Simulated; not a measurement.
Consider LiF in the rock salt structure (space group Fm-3m, No. 225; a = 4.0680 Å). Axes: x, y, z lie along the cube axes.

Method: PBE (PAW, no spin-orbit coupling).

Strains are applied to the cell and any free atomic positions relax; under biaxial strain the out-of-plane vector relaxes too.

One change was made to it. Results:

| quantity | base | after |
|---|---|---|
| valence-band top at Γ (three highest levels, from the VBM) | – | 0.00, -0.06, -0.06 eV |
| shortest interatomic distance | 2.034 Å | 2.003 Å |

Problem. What was done to the base?
(A) biaxial strain +3.00 %, plane normal [001], relaxed out of plane
(B) biaxial strain −1.50 %, plane normal [001], relaxed out of plane
(C) biaxial strain −1.00 %, plane normal [001], relaxed out of plane
(D) biaxial strain +2.50 %, plane normal [001], relaxed out of plane

Solution. B, biaxial strain −1.50 %, plane normal [001], relaxed out of plane. For comparison, the valence-band top at Γ in the other runs: biaxial strain −1.00 %, plane normal [001], relaxed out of plane gives 0.00, -0.04, -0.04 eV; biaxial strain +2.50 %, plane normal [001], relaxed out of plane gives 0.00, 0.00, -0.11 eV; biaxial strain +3.00 %, plane normal [001], relaxed out of plane gives 0.00, 0.00, -0.14 eV.

The levels and masses belong to the bands next to the band gap. No phonon test of stability was made.
